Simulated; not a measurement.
Starting structure for the (331) surface of germanium, no caps (bottom of the slab: built like the top, H on every dangling bond, free).

```yaml
crystal:
  lattice:
    - [8.14587, 0.00000, 0.00000]
    - [2.03647, 8.87676, 0.00000]
    - [0.00000, 0.00000, 26.00000]
  atoms:
    - { symbol: Ge, position: [0.13158, 0.47368, 0.36917] }
    - { symbol: Ge, position: [0.63158, 0.47368, 0.36917] }
    - { symbol: Ge, position: [0.84211, 0.63158, 0.38187] }
    - { symbol: Ge, position: [0.34211, 0.63158, 0.38187] }
    - { symbol: Ge, position: [0.97368, 0.10526, 0.41999] }
    - { symbol: Ge, position: [0.47368, 0.10526, 0.41999] }
    - { symbol: Ge, position: [0.68421, 0.26316, 0.43270] }
    - { symbol: Ge, position: [0.18421, 0.26316, 0.43270] }
    - { symbol: Ge, position: [0.81579, 0.73684, 0.47081] }
    - { symbol: Ge, position: [0.31579, 0.73684, 0.47081] }
    - { symbol: Ge, position: [0.52632, 0.89474, 0.48352] }
    - { symbol: Ge, position: [0.02632, 0.89474, 0.48352] }
    - { symbol: Ge, position: [0.65789, 0.36842, 0.52164] }
    - { symbol: Ge, position: [0.15789, 0.36842, 0.52164] }
    - { symbol: Ge, position: [0.36842, 0.52632, 0.53435] }
    - { symbol: Ge, position: [0.86842, 0.52632, 0.53435] }
    - { symbol: Ge, position: [0.50000, 0.00000, 0.57246] }
    - { symbol: Ge, position: [0.00000, 0.00000, 0.57246] }
    - { symbol: Ge, position: [0.21053, 0.15789, 0.58517] }
    - { symbol: Ge, position: [0.71053, 0.15789, 0.58517] }
    - { symbol: Ge, position: [0.34211, 0.63158, 0.62329] }
    - { symbol: Ge, position: [0.84211, 0.63158, 0.62329] }
    - { symbol: Ge, position: [0.05263, 0.78947, 0.63600] }
    - { symbol: Ge, position: [0.55263, 0.78947, 0.63600] }
    - { symbol: Ge, position: [0.18421, 0.26316, 0.67411] }
    - { symbol: Ge, position: [0.68421, 0.26316, 0.67411] }
    - { symbol: Ge, position: [0.89474, 0.42105, 0.68682] }
    - { symbol: Ge, position: [0.39474, 0.42105, 0.68682] }
    - { symbol: H, position: [0.14814, 0.40742, 0.31318] }
    - { symbol: H, position: [0.64814, 0.40742, 0.31318] }
    - { symbol: H, position: [0.80898, 0.76410, 0.34188] }
    - { symbol: H, position: [0.30898, 0.76410, 0.34188] }
    - { symbol: H, position: [0.99025, 0.03900, 0.36400] }
    - { symbol: H, position: [0.49025, 0.03900, 0.36400] }
```

Method: PBE (plane waves to 420 eV, PAW).

Model: 34-atom slab, 9.7 Å thick at the start with caps and adatoms (thin: gaps and levels are the slab's own), 4x4x1 mesh, Fermi-Dirac 0.025 eV, dipole correction, 4 atoms held, the rest relaxed; no spin (in PBE a spin-polarised start ends no clearly lower), no spin-orbit, no U. Held atoms (counted from 1): 13, 14, 15, 16.

Question: Which atoms move most when this structure relaxes, how far, and what energy is gained?

Answer: the energy falls by 1.21 eV. It is one candidate, not shown to be the stable structure of the face: the start repeats after half the first lattice vector and the relaxation keeps that repeat, so buckling or pairing that would make the two copies differ is not tested. Moves over a fifth of the largest (Å, atoms counted from 1):

```json
[
 {"atom": "Ge27", "Δx": "0.00", "Δy": "-0.09", "Δz": "-0.80"},
 {"atom": "Ge28", "Δx": "0.00", "Δy": "-0.09", "Δz": "-0.80"},
 {"atom": "Ge23", "Δx": "0.00", "Δy": "0.20", "Δz": "0.43"},
 {"atom": "Ge24", "Δx": "0.00", "Δy": "0.20", "Δz": "0.43"},
 {"atom": "Ge21", "Δx": "0.00", "Δy": "0.35", "Δz": "-0.13"},
 {"atom": "Ge22", "Δx": "0.00", "Δy": "0.35", "Δz": "-0.13"}
]
```

Path of the relaxation:

```json
[
 {"step": "1", "E − E_final (eV)": "1.208", "largest force component (eV/Å)": "0.454"},
 {"step": "3", "E − E_final (eV)": "0.838", "largest force component (eV/Å)": "0.392"},
 {"step": "4", "E − E_final (eV)": "0.588", "largest force component (eV/Å)": "0.613"},
 {"step": "6", "E − E_final (eV)": "0.090", "largest force component (eV/Å)": "0.293"},
 {"step": "7", "E − E_final (eV)": "0.063", "largest force component (eV/Å)": "0.331"},
 {"step": "9", "E − E_final (eV)": "0.007", "largest force component (eV/Å)": "0.095"},
 {"step": "10", "E − E_final (eV)": "0.001", "largest force component (eV/Å)": "0.018"},
 {"step": "12", "E − E_final (eV)": "0.000", "largest force component (eV/Å)": "0.013"}
]
```
